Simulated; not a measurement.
The parent structure is BaS in the rock salt structure (space group Fm-3m, No. 225; a = 6.4288 Å). Axes: x, y, z lie along the cube axes.

The values are results of PBE (PAW; 420 eV plane waves; no spin-orbit coupling), not measurements.

For the base:

Valley order: X along ⟨100⟩ 2.23 eV; Γ 3.59 eV
Pressure: -0.01 GPa
Valence-band top at Γ: 0.00, 0.00, 0.00 eV

The change: the cell is stretched by 3.00 % along z with no lateral relaxation; the atoms relax in the strained cell.

**Question.** What happens to the valley order?

**Answer.** The valley order (the lowest conduction-band minima on the path, energy above the VBM, named in the base's zone) becomes X along [100] 2.24 eV; X along [001] 2.26 eV; Γ 3.39 eV (base: X along ⟨100⟩ 2.23 eV; Γ 3.59 eV).

**Question.** How does this affect the pressure?

**Answer.** The pressure (mean of the normal stresses, compression positive) decreases by 1.07 GPa to -1.08 GPa.

**Question.** What does the calculation give for the valence-band top at Γ after the change?

**Answer.** The valence-band top at Γ (three highest levels, from the VBM) changes from 0.00, 0.00, 0.00 eV to 0.00, 0.00, -0.07 eV.

The levels and masses belong to the bands next to the band gap. No phonon test of stability was made.
